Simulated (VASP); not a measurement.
## SrO: transverse stress against strain

SrO (rock salt, Fm-3m, 17.625 Å³/atom and stress up to 0.06 GPa in the relaxed cell, cube axes along x, y and z) under a strain ε along a cube axis (axis z), the other axes held. PBE in VASP (plane waves, PAW), 600 eV, 10×10×10 Γ-centred mesh, Gaussian smearing 0.05 eV; ions are relaxed, or left where forces stay under 0.02 eV/Å, within the symmetry of each cell. Stress is positive for a compressed cell.

Here s stands for strain and y for stress xx.

| strain (%) | stress xx (GPa) |
|---|---|
| -1.50 | 0.65 |
| -1.00 | 0.41 |
| -0.50 | 0.17 |
| 0.00 | -0.06 |
| 0.50 | -0.29 |
| 1.00 | -0.51 |
| 1.50 | -0.73 |
| 3.00 | ? |

Taking a straight line for y over the 7 complete rows: Means: s 0, y -0.051. About the means, the sum of products is -3.2200 and the sum of squares of s is 7.0000; the slope is their ratio. Least squares gives y = -0.051 - 0.4600·s. Residuals (row less fit): 0.011, 0.001, -0.009, -0.009, -0.009, 0.001, 0.011; standard error 0.010 (degrees of freedom: 5). The slope gives the elastic constant C12 = 46.0 ± 0.4 GPa (± standard error of the fit, which holds the terms cut off).

**Question.** Predict the withheld y at s = 3.00 from the fit, and compare with the calculation.

**Answer.** y = -0.051 - 0.4600 × 3.0 = -1.431 GPa. The calculation gives -1.35 GPa, 0.081 GPa above the prediction (4.0 % of the range of y in the table). The row lies outside the fitted rows, so this is an extrapolation. From the scatter of the fitted rows alone, a prediction at this place has a standard error of 0.015 GPa, so the miss is 5.4 times that.

A polynomial of degree 2 through the 12 other runs of the series gives -1.35 there, so most of the miss is curvature that the fit leaves out. Rows are the converged runs of the series near zero and its far end, less any whose ions stayed unrelaxed beside relaxed ones; series whose fitted rows scatter by over a few per cent of the range, as at a crossing or softening among them, aren't shown in this form. Most that stay on the fit to the last digits aren't either.
